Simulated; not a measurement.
The parent structure is TiAl3 (space group I4/mmm, No. 139; a = 3.8162 Å, c = 8.5513 Å).

Now apply this change: every Ti is replaced by Cr; the structure is relaxed again.

Levels (PAW): PBEsol (420 eV, no SOC); r2SCAN (500 eV, no spin-orbit coupling).

The geometry is relaxed with PBEsol.

PBEsol largest site moment: 1.08 μB
PBEsol pressure: 0.0 GPa
PBEsol magnetic state: ferromagnetic

Problem. What does r2SCAN give at this geometry for the largest site moment, pressure and magnetic state?

Solution. The largest site moment increases by 1.10 μB (1.08 μB → 2.18 μB); the pressure goes from zero to 4.4 GPa; the magnetic state stays ferromagnetic.

The magnetic state is the one reached from the starting moments; the real material's order can differ, and small cells can't hold many antiferromagnetic ones. Single points use the geometry relaxed with PBEsol. Their cutoffs differ, which shifts pressures a little. Stability against distortions was not tested. For Al3Cr in this form, whether it has been made was not checked. Spin-polarised in the final run: PBEsol Al3Cr and r2SCAN Al3Cr; the other runs are not.
